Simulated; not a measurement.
We consider AlCl3 (C2/m, No. 12), described by revPBE (plane waves, PAW).

Run with plane-wave cutoff 520 eV, scalar-relativistic PAW data made under PBE.

Computed at the level's own relaxed cell.

Problem. Estimate the equilibrium volume per atom that the calculation returns.

Solution. 
equilibrium volume per atom: 32.19 Å³/atom

Note: for a layered or molecular solid the relaxed cell lies over 5 % above the published volume, where the minimum can be shallow; the cell comes from a level without a dispersion term, which matters for the spacing of layers, chains or molecules; the volume lies 45 % above that of the published cell.
